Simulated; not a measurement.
**GeO2, response to strain**

Take GeO₂ in the rutile structure (space group P4_2/mnm, No. 136; a = 4.4105 Å, c = 2.8702 Å) as the base. Axes: x, y, z lie along a, b, c of the conventional cell.

Strains are applied to the cell and any free atomic positions relax.

Calculations: r2SCAN/PAW, no spin-orbit coupling.

Candidates:
(a) strain tensor (xx, yy, zz, yz, xz, xy) = (−1.71, +0.39, +0.07, −1.52, −0.14, −0.37) %
(b) isotropic strain +1.27 %
(c) strain tensor (xx, yy, zz, yz, xz, xy) = (+0.87, −0.03, +0.87, −0.97, −0.07, +1.81) %

Notes on the quantities. energy relative to the base: free energy F.

Order them by energy relative to the base, highest first.

(c) strain tensor (xx, yy, zz, yz, xz, xy) = (+0.87, −0.03, +0.87, −0.97, −0.07, +1.81) % (+14 meV/atom), (b) isotropic strain +1.27 % (+10 meV/atom), (a) strain tensor (xx, yy, zz, yz, xz, xy) = (−1.71, +0.39, +0.07, −1.52, −0.14, −0.37) % (+7.0 meV/atom)

No phonon test of stability was made.
